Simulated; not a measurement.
A structure of Mg-slab on GaN-ML (a run towards one local minimum of the spacing) (facing Mg atop Ga, held by symmetry; GaN-ML a predicted or substrate-bound sheet, here free; layers strained to one cell) off equilibrium:

```xyz
6
Lattice="3.2070 0.0000 0.0000 -1.6035 2.7774 0.0000 0.0000 0.0000 28.7800" Properties=species:S:1:pos:R:3 pbc="T T T"
Ga     0.0000     1.8516     9.0000
N      1.6035     0.9258     9.0000
Mg     0.0000     1.8516    12.1000
Mg     0.0000     0.0000    14.6600
Mg     0.0000     1.8516    17.2200
Mg     0.0000     0.0000    19.7800
```

Level of theory: PBE+D3(BJ) (plane waves to 420 eV, PAW). No spin–orbit coupling. Its k-point mesh 15×15×1, Fermi–Dirac width 0.05 eV. A dipole correction is on.

Problem. What forces act on the atoms (eV/Å, in the order given)?

Solution. 
| atom | Fx | Fy | Fz |
|---|---|---|---|
| Ga1 | 0.000 | 0.000 | -0.036 |
| N2 | 0.000 | 0.000 | -0.250 |
| Mg3 | 0.000 | 0.000 | 0.302 |
| Mg4 | 0.000 | 0.000 | 0.035 |
| Mg5 | 0.000 | 0.000 | -0.078 |
| Mg6 | 0.000 | 0.000 | 0.027 |
